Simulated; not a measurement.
**Ti: alloy series**

Base system: Ti in the hcp (Mg type) structure (space group P6_3/mmc, No. 194; a = 2.901 Å, c = 4.591 Å).

The other end (x = 1) is Sc in the hcp (Mg type) structure (space group P6_3/mmc, No. 194): 23.65 Å³/atom, gap zero.

Sc replaces a fraction x of Ti; each row is one arrangement (x, atoms in the cell, starting space group or random), fully relaxed.

Levels (PAW): PBEsol (420 eV, no spin-orbit coupling); r2SCAN (500 eV, no spin-orbit coupling).

Pressures by level, all at the geometries relaxed with PBEsol:

| case | PBEsol | r2SCAN |
|---|---|---|
| base | 0.0 GPa | 4.2 GPa |
| x(Sc) = 0.25, 8 atoms, Pmmn | 0.0 GPa | 3.9 GPa |
| x(Sc) = 0.875, 8 atoms, Fmm2 | 0.0 GPa | 3.2 GPa |

Single points use the geometry relaxed with PBEsol. Their cutoffs differ, which shifts pressures a little. Each cell is one ordered arrangement of few atoms, which overstates ordering effects compared with a random alloy. Stability against distortions was not tested. The final runs are not spin-polarised. An odd electron count without spin: Sc7Ti. Sc7Ti has a high density of states at the Fermi level and may be magnetic at this level.
